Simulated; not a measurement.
End structure of OH on the 1x1 (11-20) surface of corundum (cut with top plane 3 O), one in a 1x1 cell, started at the site 'over O at depth 1.5 Å':

Host crystal: corundum, with a band gap (PBE, scalar-relativistic without spin-orbit coupling).

```
CELL_PARAMETERS angstrom
      5.18160     0.00000     0.00000
      0.71886     7.03251     0.00000
      0.00000     0.00000    26.00000
ATOMIC_POSITIONS crystal
  O  0.50000 0.75000 0.37215
  O  0.85882 0.40052 0.38162
  O  0.14118 0.09948 0.38162
  Al 0.76023 0.63607 0.40612
  Al 0.81354 0.15668 0.41001
  Al 0.23977 0.86393 0.40612
  Al 0.18646 0.34332 0.41001
  O  0.84858 0.90042 0.43102
  O  0.15142 0.59958 0.43102
  O  0.50000 0.25000 0.43944
  O  0.00000 0.25000 0.46895
  O  0.34991 0.90355 0.47359
  O  0.65009 0.59645 0.47359
  Al 0.29950 0.14909 0.50328
  Al 0.29460 0.64201 0.49688
  Al 0.70301 0.35283 0.50394
  Al 0.70515 0.85654 0.49698
  O  0.34314 0.40175 0.52761
  O  0.65773 0.09789 0.52771
  O  0.00048 0.75001 0.53050
  O  0.50132 0.75083 0.55952
  O  0.83483 0.40634 0.56743
  O  0.16522 0.09281 0.56728
  Al 0.81213 0.66016 0.58888
  Al 0.78005 0.14154 0.59875
  Al 0.18871 0.83865 0.58862
  Al 0.18798 0.35722 0.59840
  O  0.86012 0.89674 0.61782
  O  0.14506 0.60244 0.61759
  O  0.46806 0.22098 0.62588
  O  0.96029 0.26290 0.64931
  H  0.03749 0.18846 0.67761
```

Model: 32-atom slab, 6.6 Å thick at the start under the adsorbate (thin: gaps and levels are the slab's own), 4x3x1 mesh, Fermi-Dirac 0.01 eV, dipole correction, single point; no symmetry held, on the structure that PBE left; spin-polarised, ending with 1.0 μB a cell, mostly on surface O; orders that need a larger cell were not tried, no spin-orbit, no U, no dispersion correction. The slab shows no gap over 0.04 eV on its mesh. The program's check for a lower electronic state was not made. At the end it is bonded to 2 Al. In PBE it is, or lies within 0.03 eV of, the lowest of the starts that converged; the order may differ at this level.

A negative adsorption energy means that the adsorbate is more stable on the surface than in its reference.

What adsorption energy against H2O(g) − ½ H2(g) at the same level does r2SCAN, at the PBE geometry and the start's symmetry run with an electronic-structure code give?

0.45 eV

What is the computed work function of the top face (r2SCAN, at the PBE geometry and the start's symmetry)?

6.06 eV

What is the computed change of the step from the bottom to the top vacuum level, against the clean slab (r2SCAN, at the PBE geometry and the start's symmetry)?

-1.17 eV
